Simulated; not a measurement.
monolayer GaSe under biaxial strain, in the program (plane waves at 420 eV, PAW): atoms relaxed with PBE at each strain, HSE06 single points on those structures. Levels are read on the runs' k-meshes and count down from the vacuum level; no spin-orbit coupling.

```xyz
4
Lattice="3.8142 0.0000 0.0000 -1.9071 3.3032 0.0000 0.0000 0.0000 24.0000" Properties=species:S:1:pos:R:3 pbc="T T T"
Ga     0.0000     2.2021    13.2342
Ga     0.0000     2.2021    10.7658
Se     1.9071     1.1011    14.4063
Se     1.9071     1.1011     9.5937
```

| strain (%) | energy cost, PBE (eV a cell) | thickness (Å) | valence edge, PBE (eV) | conduction edge, PBE (eV) | valence edge, HSE06 (eV) | conduction edge, HSE06 (eV) |
|---|---|---|---|---|---|---|
| -4 | 0.119 | 4.94 | 5.87 | 3.44 | 6.47 | 3.30 |
| -2 | 0.028 | 4.88 | 5.89 | 3.63 | 6.47 | 3.27 |
| +0 | 0.000 | 4.81 | 5.80 | 3.99 | 6.38 | 3.66 |
| +2 | 0.026 | 4.75 | 5.73 | [?] | 6.30 | 4.04 |
| +4 | [?] | 4.68 | 5.69 | 4.67 | 6.25 | 4.41 |
| +6 | [?] | 4.62 | 5.67 | [?] | 6.22 | 4.76 |

Q: Complete the blanks.

A: 
- +2, conduction edge, PBE (eV): 4.34
- +4, energy cost, PBE (eV a cell): 0.097
- +6, energy cost, PBE (eV a cell): 0.208
- +6, conduction edge, PBE (eV): 4.97

The program is a first-principles code.
